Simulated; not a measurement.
```yaml
crystal:
  lattice:
    - [3.43743, 0.00000, 0.00000]
    - [-1.71871, 2.97690, 0.00000]
    - [0.00000, 0.00000, 47.20000]
  atoms:
    - { symbol: Se, position: [0.66667, 0.33333, 0.19844] }
    - { symbol: Ta, position: [0.33333, 0.66667, 0.23421] }
    - { symbol: Se, position: [0.66667, 0.33333, 0.26962] }
    - { symbol: Se, position: [0.00000, 0.00000, 0.33161] }
    - { symbol: Ta, position: [0.66667, 0.33333, 0.36721] }
    - { symbol: Se, position: [0.00000, 0.00000, 0.40263] }
    - { symbol: Se, position: [0.33333, 0.66667, 0.46446] }
    - { symbol: Ta, position: [0.00000, 0.00000, 0.50003] }
    - { symbol: Se, position: [0.33333, 0.66667, 0.53547] }
    - { symbol: Se, position: [0.66667, 0.33333, 0.59733] }
    - { symbol: Ta, position: [0.33333, 0.66667, 0.63287] }
    - { symbol: Se, position: [0.66667, 0.33333, 0.66834] }
    - { symbol: Se, position: [0.00000, 0.00000, 0.73041] }
    - { symbol: Ta, position: [0.66667, 0.33333, 0.76585] }
    - { symbol: Se, position: [0.00000, 0.00000, 0.80153] }
```

Calculation: PBE+D3(BJ) (plane waves to 420 eV, PAW). Scalar-relativistic, without spin–orbit coupling; the runs are not spin-polarised. Its k-point mesh 12×12×1, Fermi–Dirac width 0.05 eV. A dipole correction is on.

**Question.** Name the layers and their stacking, and give its main results.

**Answer.** 5 layers of TaSe2, started at parallel, shifted by (1/3,2/3) (TaSe2 trigonal-prismatic (1H); facing atoms over hollows or bridges).
* **step of the vacuum level across the stack (top less bottom)**: -0.02 eV
* **work functions of the lower and upper faces**: 5.42 and 5.40 eV
